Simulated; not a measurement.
Structures of equal composition on the (111)A surface of zinc-blende InP (In plane on top): 2x2 Si adatom at H3; 2x2 Si adatom at T4. The slabs share one bottom face, and each structure is named by its start. These are constructed structures in small cells; real faces may alloy, dewet or reconstruct in larger ones, and not all known structures of the face are among them. Slabs of about 15 Å, Fermi-Dirac smearing of 0.025 eV. Bottom of the slabs: H caps. Relaxed from the named starts with such symmetry as they have, on meshes of like density; energies extrapolated to zero smearing; spin only where a row says so; no spin-orbit coupling, no U. Brackets mark spin-polarised runs, whose order is one that fits the cell.

Level of theory: r2SCAN, at the PBE geometry (plane waves to 500 eV, PAW).

Task: Put the candidates in order of energy per 1x1 cell, lowest first, for r2SCAN, at the PBE geometry.

Result: 2x2 Si adatom at T4 (0.000 eV [spin, 0.8 μB a cell], no gap on the mesh), 2x2 Si adatom at H3 (0.011 eV [spin, 1.0 μB a cell], gap 0.27 eV on the mesh)
